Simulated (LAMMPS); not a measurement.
Crystal growth and melting at the (001) interface of CdTe (zinc blende) with its melt.

Level of theory: classical MD, pair style sw, file CdTe.sw, run in LAMMPS.

```
T (K)          speed          direction
-----  -------------  -----------------
940    2.2 ± 0.1 m/s  the crystal grows
1080   5.8 ± 0.2 m/s  the crystal grows
1220   3.7 ± 0.2 m/s  the crystal grows
```

Caution: the real compound melts congruently only under the pressure of its own vapour and loses its more volatile element when open.

Errors shown are sampling errors alone.
